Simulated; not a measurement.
Band offsets of ZnSe less ZnS at a (001) junction, both in the zinc blende type on the lattice of ZnSe, plain interfaces, from a 6/6 superlattice relaxed at PBE. Every level ran on that geometry; hybrids on coarser meshes.

Methods: PBE (plane waves to 420 eV, PAW); r2SCAN (plane waves to 500 eV, PAW); HSE06 (plane waves to 420 eV, PAW); HSE06 with spin-orbit coupling (plane waves to 420 eV, PAW). Geometries and values that name no level are of the first. Values not marked SOC have no spin–orbit coupling; PBE gaps are too small against experiment. Its k-point mesh 6×6×1, Fermi–Dirac width 0.01 eV. HSE06 ran on meshes of its own (5×5×4, 4×4×1, 4×4×3); its edges and gaps are taken over the mesh and over extra points off it, mostly where PBE has its edges.

```json
[
 {"level": "PBE", "valence offset (eV)": "+0.23", "conduction offset (eV)": "-0.23", "alignment": "type I"},
 {"level": "r2SCAN", "valence offset (eV)": "+0.23", "conduction offset (eV)": "-0.20", "alignment": "type I"},
 {"level": "HSE06 edges, PBE line-up", "valence offset (eV)": "?", "conduction offset (eV)": "?", "alignment": "?"},
 {"level": "HSE06", "valence offset (eV)": "?", "conduction offset (eV)": "?", "alignment": "–"},
 {"level": "HSE06+SOC", "valence offset (eV)": "?", "conduction offset (eV)": "?", "alignment": "?"}
]
```

Task: Complete the blanks.

Result: 
- HSE06 edges, PBE line-up, valence offset (eV): +0.30
- HSE06 edges, PBE line-up, conduction offset (eV): -0.23
- HSE06 edges, PBE line-up, alignment: type I
- HSE06, valence offset (eV): +0.33
- HSE06, conduction offset (eV): -0.20
- HSE06+SOC, valence offset (eV): +0.47
- HSE06+SOC, conduction offset (eV): -0.20
- HSE06+SOC, alignment: type I

Against the last row, PBE's valence offset differs by -0.24 eV and its conduction offset by -0.03 eV (PBE less that row).
